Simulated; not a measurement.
# Thickness series in hypothetical diamond Mg

The reference is Mg in the diamond structure (space group Fd-3m, No. 227; a hypothetical phase, not in the database extracts checked).

```
Mg
1.0
    0.00000     3.43566     3.43566
    3.43566     0.00000     3.43566
    3.43566     3.43566     0.00000
Mg
2
Direct
  0.75000   0.75000   0.75000
  0.50000   0.50000   0.50000
```

Cartesian axes are those of the cell as printed.

Free-standing slabs (2 atom(s) a layer) normal to [110] with 15 Å of vacuum; in-plane cell held at bulk.

Computed with plane-wave PAW DFT at the PBE level (unnamed code 420 eV), no spin-orbit coupling.

Candidates:
(a) 5 layers
(b) 4 layers
(c) 7 layers
(d) 6 layers
(e) 3 layers

Before the change:

The shortest interatomic distance comes out as 2.975 Å.

Q: Order them by shortest interatomic distance, highest first.

A: (a) 5 layers (2.975 Å), (c) 7 layers (2.958 Å), (e) 3 layers (2.939 Å), (d) 6 layers (2.790 Å), (b) 4 layers (2.575 Å)

This is no smooth thickness trend. On relaxation the 4- and 6-layer slabs collapsed along the normal into denser structures that are no longer diamond-like, while the slabs of 3, 5 and 7 layers stayed close to the diamond arrangement. All kept the space group of their starting slab, and stability against distortions that break it was not tested.
